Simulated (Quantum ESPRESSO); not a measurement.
A user runs Quantum ESPRESSO on a sheet of Te₂Pt (3 atoms in the cell) and asks whether the run is sound. The aim is a self-consistent single point with DFT, LDA (PZ), plane waves, GBRV 1.5 ultrasoft (LDA) pseudopotentials.

Cell that was meant: a = 4.0136 Å, b = 4.0136 Å, c = 17.2633 Å, α = 90.00°, β = 90.00°, γ = 120.00°.

Part of the input:

```fortran
   nat = 3
   ntyp = 2
   ecutwfc = 40
   ecutrho = 80
   occupations = 'smearing'
   smearing = 'cold'
   degauss = 0.0036749
```

Log, with long lists cut:

```
     Message from routine set_cutoff:
     ecutrho < 4*ecutwfc, are you sure?
     G-vector sticks info
     --------------------
   [... lines left out ...]
        k(    1) = (   0.0000000   0.0000000   0.0000000), wk =   0.0800000
        k(    2) = (   0.0000000   0.2309401   0.0000000), wk =   0.1600000
        k(    3) = (   0.0000000   0.4618801   0.0000000), wk =   0.1600000
   [... 10 lines left out ...]

     Dense  grid:    19665 G-vectors     FFT dimensions: (  24,  24,  96)

     Initial potential from superposition of free atoms

     starting charge      27.4996, renormalised to      28.0000

     negative rho (up, down):  1.825E-01 0.000E+00
     Self-consistent Calculation

     iteration #  1     ecut=    40.00 Ry     beta= 0.30

     negative rho (up, down):  1.745E-01 0.000E+00

     total energy              =    -263.36465689 Ry
     estimated scf accuracy    <       1.87990069 Ry

     iteration #  2     ecut=    40.00 Ry     beta= 0.30

     negative rho (up, down):  1.750E-01 0.000E+00

     total energy              =    -263.76750263 Ry
     estimated scf accuracy    <       0.98171410 Ry

     iteration #  3     ecut=    40.00 Ry     beta= 0.30

     negative rho (up, down):  1.730E-01 0.000E+00

     total energy              =    -263.86110163 Ry
     estimated scf accuracy    <       0.03395533 Ry

   [... 15 blocks of this kind left out ...]

     iteration # 19     ecut=    40.00 Ry     beta= 0.30

     negative rho (up, down):  1.717E-01 0.000E+00

     total energy              =    -263.86774113 Ry
     estimated scf accuracy    <          1.1E-10 Ry

     iteration # 20     ecut=    40.00 Ry     beta= 0.30

     negative rho (up, down):  1.717E-01 0.000E+00
     End of self-consistent calculation

     the Fermi energy is    -0.0243 ev

!    total energy              =    -263.86774113 Ry
     estimated scf accuracy    <          2.7E-12 Ry
     smearing contrib. (-TS)   =      -0.00007218 Ry
     internal energy E=F+TS    =    -263.86766894 Ry

     convergence has been achieved in  20 iterations

     negative rho (up, down):  1.717E-01 0.000E+00

     Forces acting on atoms (cartesian axes, Ry/au):

     atom    1 type  1   force =    -0.00457986    0.00729487   -0.00048967
     atom    2 type  2   force =     0.00150276   -0.00460244   -0.09941365
     atom    3 type  2   force =     0.00307710   -0.00269243    0.09990332

     Total force =     0.141345     Total SCF correction =     0.000003

     negative rho (up, down):  1.717E-01 0.000E+00
          total   stress  (Ry/bohr**3)                   (kbar)     P=      -42.94
  -0.00025120   0.00000268  -0.00000303          -36.95        0.39       -0.45
   0.00000268  -0.00025718  -0.00000363            0.39      -37.83       -0.53
  -0.00000303  -0.00000363  -0.00036730           -0.45       -0.53      -54.03

   JOB DONE.
```

Task: Can these results be used? Check the input.

Result: The run is not sound. The fault is a density cutoff or grid that is too coarse. The density and potential grid has to resolve products of orbitals and any augmentation charge. To fix it, restore the density cutoff. The run converged in 20 iterations without an error; against the sound input the free energy falls by 20.9 meV/atom and the largest force hardly changes (2.573 to 2.571 eV/Å).

The sound input it was made from differs as follows (other fixes are possible):
```diff
-   ecutrho = 80
+   ecutrho = 320
```

With that input, the run converged in 19 iterations: free energy E − TS -3590.0408 eV; Fermi level (on the code's own zero) -0.01 eV; pressure averaged over the cell with its vacuum -4.58 GPa; largest force (vector length) 2.573 eV/Å (DFT, LDA (PZ), plane waves, GBRV 1.5 ultrasoft (LDA) pseudopotentials).

On the sound input: the starting cell was generated: these elements placed on a structure prototype, without a prior relaxation; it need not be a known phase or ordering of this composition. Its atoms were displaced at random. Spin polarisation is off. Forces in this geometry exceed 1 eV/Å.
